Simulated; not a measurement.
## Worked sum: formation energy of LiC (Immm) from the elements

Consider the formation energy of LiC (Immm) from the elements. Reaction: C (graphite) + Li (bcc) → LiC (Immm). The sign is products less reactants. The value is per atom of the solid.

LiC (Immm), 4 atoms in the cell; this is a cell from a database of computed structures that this text hasn't matched to a measured one. Conventional cell: a = 3.5351 Å, b = 4.7762 Å, c = 5.2518 Å, α = 90.00°, β = 90.00°, γ = 90.00°.

The program with PAW potentials; structures come from PBE+D3(BJ) relaxations, nuclei static, no net charge. The program runs with its default PAW set.

Total energies of the cells in eV, at zero smearing width. They compare only within one column; the weights balance every element.

```csv
cell,atoms,weight,PBE+D3(BJ)
LiC (Immm),4,+2,-911.94143
C (graphite),4,−1,-1004.33912
Li (bcc),1,−4,-204.86466
```

PBE+D3(BJ): 2 × (-911.94143) − (-1004.33912) − 4 × (-204.86466) = -0.085 eV; dividing by 8 atoms gives -0.01 eV/atom.

What follows from the PBE+D3(BJ) value: A formula unit of LiC has 2 atoms, so it forms with -0.0106 × 2 = -0.021 eV, or -2.0 kJ/mol at 96.485 kJ/mol per eV.
